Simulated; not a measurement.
Ge: biaxial strain +0.50 %, plane normal [001], relaxed out of plane

Base system: Ge in the diamond structure (space group Fd-3m, No. 227; a = 5.762 Å). Axes: x, y, z lie along the cube axes.

Modification: tensile biaxial strain of 0.50 % in the plane normal to [001], as in epitaxy on a mismatched substrate; the out-of-plane cell vector and the atoms relax.

The values are results of PBE/PAW, spin-orbit coupling left out, not measurements. k-mesh 14×14×14 (Γ-centred); smearing 0.05 eV (Fermi–Dirac).

The space group changes from Fd-3m (No. 227) to I4_1/amd (No. 141) and the shortest interatomic distance goes up by 0.010 bohr to 4.725 bohr. The energy rises by 0.4 meV/atom and the band gap remains zero. The out-of-plane strain comes out as -0.35 % (rough) and the mean in-plane stress (compression positive) is -0.6 GPa (rough).

Final structure (turned so that z lies along the plane normal):

```xyz
2
Lattice="4.0945 0.0000 0.0000 0.0000 4.0945 0.0000 2.0472 -2.0472 2.8707" Properties=species:S:1:pos:R:3 pbc="T T T"
Ge     0.0000     0.0000     0.0000
Ge     4.0945     2.0472     1.4353
```

Without a gap, meshes like the base's 14×14×14 leave anisotropic stresses uncertain by several tenths of a GPa, and small strain energies with them. Whether these cells are dynamically stable was not tested. Gaps under 0.05 eV, about the width of the smearing, are given as zero. The zero or small gap of Ge can change with the level of theory.
